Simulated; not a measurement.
A 83-atom cell of Si vacancy in beta Si3N4 (PBE cell), charge −4, off equilibrium (a step of a relaxation). These are HSE06, PAW (plane waves to 420 eV) values and carry that method's errors. Γ-point k-points, no spin polarisation. The relaxation began from a geometry prepared with PBE, with small random moves.

```
83
Lattice="7.664 0.000 0.000 0.000 13.274 0.000 0.000 0.000 8.780" Properties=species:S:1:pos:R:3 pbc="T T T"
Si     1.375     5.416     0.724
Si     1.597     8.130     2.198
Si     2.242    11.812     0.734
Si     2.402     1.230     2.222
Si     3.637     3.925     2.183
Si     4.016     9.346     0.732
Si     5.229    12.145     0.731
Si     5.468     1.526     2.143
Si     6.101     5.097     0.730
Si     6.236     7.803     2.191
Si     7.471    10.583     2.197
N     -0.026     4.634     0.730
N     -0.001     8.847     2.200
N      1.081     2.144     2.336
N      1.397    11.306     2.200
N      1.492     6.429     2.216
N      2.449     0.224     0.725
N      2.434     8.618     0.732
N      2.862     4.491     0.733
N      3.842     2.218     2.215
N      3.827    11.061     0.733
N      4.826     8.854     2.209
N      5.210     4.682     2.196
N      5.239    13.009     2.231
N      6.110     6.925     0.730
N      6.214     1.812     0.738
N      6.656    11.071     0.735
Si     0.210     2.641     3.603
Si     1.406     5.432     3.645
Si     1.589     8.128     5.121
Si     2.242    11.777     3.669
Si     2.382     1.200     5.130
Si     3.642     3.943     5.125
Si     4.012     9.326     3.669
Si     5.212    12.098     3.670
Si     5.423     1.539     5.129
Si     6.083     5.064     3.642
Si     6.263     7.781     5.120
Si     7.471    10.568     5.121
N      0.014     4.425     3.674
N     -0.004     8.834     5.122
N      0.954     2.175     5.116
N      1.386    11.278     5.123
N      1.421     6.414     5.119
N      2.492     0.183     3.694
N      2.428     8.620     3.667
N      2.853     4.475     3.667
N      3.808     2.216     5.126
N      3.825    11.033     3.686
N      4.835     8.810     5.122
N      5.235     4.669     5.121
N      5.273    13.041     5.125
N      6.227     6.858     3.654
N      6.234     1.996     3.667
N      6.649    11.054     3.667
Si     0.201     2.653     6.641
Si     1.399     5.434     6.591
Si     1.599     8.134     8.043
Si     2.244    11.778     6.577
Si     2.400     1.234     8.040
Si     3.630     3.926     8.055
Si     4.014     9.328     6.574
Si     5.223    12.099     6.583
Si     5.455     1.541     8.116
Si     6.076     5.083     6.603
Si     6.241     7.810     8.055
Si     7.477    10.587     8.051
N      0.008     4.430     6.564
N     -0.001     8.848     8.046
N      1.138     2.223     7.886
N      1.397    11.297     8.046
N      1.491     6.431     8.024
N      2.467     0.184     6.562
N      2.429     8.620     6.574
N      2.857     4.494     6.569
N      3.850     2.212     8.019
N      3.827    11.038     6.562
N      4.824     8.853     8.035
N      5.205     4.686     8.043
N      5.255    13.008     8.018
N      6.233     6.858     6.591
N      6.240     1.996     6.581
N      6.647    11.047     6.580
```

Problem. Which atoms (counted from 1) feel the largest forces, and how much energy is released by the end of this relaxation?

Solution. 
```
atom     Fx    Fy     Fz  size (eV/Å)
----  -----  ----  -----  -----------
Si56   0.45  0.01  -0.09         0.46
Si8   -0.33  0.15   0.14         0.39
```
Relaxation lowers the energy by 0.067 eV.
